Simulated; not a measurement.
Start of a relaxation of a bare Ir wire along [100], 9 atoms a period:

```yaml
crystal:
  lattice:
    - [15.00000, 0.00000, 0.00000]
    - [0.00000, 15.00000, 0.00000]
    - [0.00000, 0.00000, 3.87000]
  atoms:
    - { symbol: Ir, position: [0.37100, 0.37100, 0.00000] }
    - { symbol: Ir, position: [0.37100, 0.50000, 0.50000] }
    - { symbol: Ir, position: [0.37100, 0.62900, 0.00000] }
    - { symbol: Ir, position: [0.50000, 0.37100, 0.50000] }
    - { symbol: Ir, position: [0.50000, 0.50000, 0.00000] }
    - { symbol: Ir, position: [0.50000, 0.62900, 0.50000] }
    - { symbol: Ir, position: [0.62900, 0.37100, 0.00000] }
    - { symbol: Ir, position: [0.62900, 0.50000, 0.50000] }
    - { symbol: Ir, position: [0.62900, 0.62900, 0.00000] }
```

The numbers are results of PBE (plane waves to 420 eV, PAW), not measurements. Mesh 1×1×16. No spin polarisation, so a magnetic state wasn't tested. Periodic along z alone, with about 11 Å of vacuum beside it. An idealised model, cut from the bulk lattice. Values not marked SOC lack spin–orbit coupling. Fermi–Dirac width 0.05 eV. Atoms and the period are free.

Task: What does it relax into, and how much energy is released?

Result: The free energy falls by 1.871 eV a period.

```yaml
crystal:
  lattice:
    - [15.00000, 0.00000, 0.00000]
    - [0.00000, 15.00000, 0.00000]
    - [0.00000, 0.00000, 3.57498]
  atoms:
    - { symbol: Ir, position: [0.37564, 0.37564, 0.00000] }
    - { symbol: Ir, position: [0.36996, 0.50000, 0.50000] }
    - { symbol: Ir, position: [0.37564, 0.62436, 0.00000] }
    - { symbol: Ir, position: [0.50000, 0.36996, 0.50000] }
    - { symbol: Ir, position: [0.50000, 0.50000, 0.00000] }
    - { symbol: Ir, position: [0.50000, 0.63004, 0.50000] }
    - { symbol: Ir, position: [0.62436, 0.37564, 0.00000] }
    - { symbol: Ir, position: [0.63004, 0.50000, 0.50000] }
    - { symbol: Ir, position: [0.62436, 0.62436, 0.00000] }
```
